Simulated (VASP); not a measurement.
**CdTe: energy against strain**

CdTe (zinc blende, F-43m, 34.080 Å³/atom and stress up to 0.24 GPa in the relaxed cell, cube axes along x, y and z) under a strain ε along a cube axis (axis z), the other axes held. PBEsol in VASP (plane waves, PAW), 480 eV, 8×8×8 Γ-centred mesh, Gaussian smearing 0.05 eV; ions are relaxed, or left where forces stay under 0.02 eV/Å, within the symmetry of each cell.

Here s stands for strain and y for E less E0.

```
strain (%)  E less E0 (meV/atom)
----------  --------------------
-3.00                          ?
-1.50                       2.14
-1.00                       1.13
-0.50                       0.42
0.00                        0.00
0.50                       -0.13
1.00                        0.01
1.50                        0.44
```

### Question
Fit y against s with a parabola, and predict the withheld value at s = -3.00.

### Answer
Least squares gives y = 0.000 - 0.5636·s + 0.5729·s². Residuals (row less fit): 0.006, -0.006, -0.005, 0.000, 0.009, 0.001, -0.004; standard error 0.007 (degrees of freedom: 4). Twice the quadratic coefficient over the volume, 2 × 0.5729 meV × 10⁴ × 0.1602 / 34.080 Å³, is the elastic constant C11 = 53.9 ± 0.3 GPa (± standard error of the fit, which holds the terms cut off). At the withheld row, y = 0.000 - 0.5636 × (-3.0) + 0.5729 × (-3.0)² = 6.847 meV/atom. The calculation gives 6.93 meV/atom, 0.083 meV/atom above the prediction (1.2 % of the range of y in the table). The row lies outside the fitted rows, so this is an extrapolation. From the scatter of the fitted rows alone, a prediction at this place has a standard error of 0.026 meV/atom, so the miss is 3.2 times that.

A polynomial of degree 3 through the 12 other runs of the series gives 6.92 there, so most of the miss is curvature that the fit leaves out. Spin-orbit coupling is left out, which can shift these values for the heavy elements here. Rows are the converged runs of the series near zero and its far end; series whose fitted rows scatter by over a few per cent of the range, as at a crossing or softening among them, aren't shown in this form, nor equations of state whose B0' disagrees with the runs' pressures. Most that stay on the fit to the last digits aren't either.
